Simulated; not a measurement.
Model glasses of amorphous SiO2, 74 to 79 atoms (Si24O48 before any change). Each row is one cell at a composition chosen by hand, melted whole on the CHGNet potential with the anions pushed apart under 1.9 Å, quenched within some picoseconds, far faster than a real film, and relaxed with PBE, scalar-relativistic without spin-orbit coupling (plane waves to 420 eV, PAW). Each is the lower in DFT energy of 2 quenches. Cycles of charging and discharging were tried on some cells ahead of these points, and a cell that came back lower was taken. The column on the box says what of it was relaxed with the atoms; held means as the quench left it. Cells that kept moments or hold spare charge are left out, and those that charging annealed. So are cells far out in the fitted variable, so that no row sets the line alone.

From the neutral cell one electron is taken away, or one added, and the atoms relax (PBE, the zone centre alone, moment held at 1 μB, uniform background; no image-charge correction, which leaves W too low where the charge is localised). W = E(+1) + E(−1) − 2 E(0) is the cost of moving an electron from one such cell to another; the spacing parts the highest filled and lowest empty level of the neutral cell, which ran without spin polarisation.

Formal charges balance in every cell (each cation at its usual highest valence, Cu and Ag at +1, Sb at +3, H at +1, O at −2, N at −3, F and Cl at −1). R− and R+ are the energies that the atoms' relaxation gave back after the electron was added or removed.

```json
[
 {"cell": "Si24O49Be", "change": "+1 Be, +1 O", "box": "shape", "spacing (eV)": "3.61", "R− (eV)": "1.13", "R+ (eV)": "0.63", "spacing − R− − R+ (eV)": "1.85", "W (eV)": "2.75"},
 {"cell": "Si24O53Ta2", "change": "+5 O, +2 Ta", "box": "shape", "spacing (eV)": "3.03", "R− (eV)": "0.59", "R+ (eV)": "0.35", "spacing − R− − R+ (eV)": "2.09", "W (eV)": "withheld"},
 {"cell": "Si24O51La2", "change": "+2 La, +3 O", "box": "held", "spacing (eV)": "4.06", "R− (eV)": "1.32", "R+ (eV)": "0.23", "spacing − R− − R+ (eV)": "2.51", "W (eV)": "2.92"},
 {"cell": "Si24O50Ge", "change": "+1 Ge, +2 O", "box": "shape", "spacing (eV)": "4.43", "R− (eV)": "0.95", "R+ (eV)": "0.21", "spacing − R− − R+ (eV)": "3.27", "W (eV)": "3.66"},
 {"cell": "Si24O51Lu2", "change": "+2 Lu, +3 O", "box": "shape", "spacing (eV)": "4.10", "R− (eV)": "0.04", "R+ (eV)": "0.28", "spacing − R− − R+ (eV)": "3.78", "W (eV)": "4.11"},
 {"cell": "Si24O51Sc2", "change": "+3 O, +2 Sc", "box": "volume and shape", "spacing (eV)": "4.33", "R− (eV)": "0.07", "R+ (eV)": "0.24", "spacing − R− − R+ (eV)": "4.02", "W (eV)": "4.48"},
 {"cell": "Si24O50Zr", "change": "+2 O, +1 Zr", "box": "shape", "spacing (eV)": "4.94", "R− (eV)": "0.28", "R+ (eV)": "0.05", "spacing − R− − R+ (eV)": "4.61", "W (eV)": "4.98"}
]
```

Q: Fit a straight line of the last column on the one before it through the 6 full rows, and predict the withheld value for Si24O53Ta2.

A: Means: x = 3.340, y = 3.817. Slope = Σ(Δx Δy) / Σ(Δx²) = 4.4021 / 5.1828 = 0.849; intercept = 3.817 − (0.849) × 3.340 = 0.981 eV; r.m.s. residual 0.133 eV. Prediction: 0.981 + (0.849) × 2.09 = 2.76 eV. The run gave 3.29 eV, a miss of 0.53 eV, more than twice the residual.

Q: What would a slope of 1 with no intercept mean?

A: That adding and removing an electron at fixed atoms costs just the level spacing, as it does for levels spread over a large cell, so that W follows by bookkeeping. The fit has 0.849 and 0.981 eV; a departure holds the carrier's repulsion on its site, which raises W, and the uncorrected background, which lowers it.
